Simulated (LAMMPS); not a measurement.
Simulation of a free-standing liquid film of Au with 75 % of Au sites Pt, 2352 atoms, at 2240 K.

Model: classical MD, pair style eam, the elements' _u3.eam files (universal-3 set of Foiles, Baskes and Daw), run in LAMMPS.

```json
{
  "surface_tension": "0.76 ± 0.03 N/m",
  "excess_potential_energy_of_the_surface": "0.94 J/m²",
  "number_density_in_the_middle": "0.0575 Å⁻³",
  "cost": "very roughly 5 core-minutes"
}
```

Potential: the _u3.eam files of the LAMMPS distribution; the Cu file's header cites Foiles et al, Phys Rev B, 33, 7983 (1986).

Errors shown are sampling errors alone.
